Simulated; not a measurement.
**Localised support functions against plane waves: sphere centred on an atom, 123 atoms under the ending, 1.69 nm across, dimers on {100} faces, H-ended**

Si123H76, 199 atoms, zone centre alone, PBE, one geometry. Rule: support functions less plane waves on one geometry. No spin-orbit coupling.

```csv
pair,"free energy, first less second (meV/atom)","force difference, rms (meV/Å)",largest (meV/Å),gaps (eV),cost of the first against the second (rough)
"support functions, medium against plane waves",-1.06,1.3,3.1,2.0565 / 2.0565,5
```
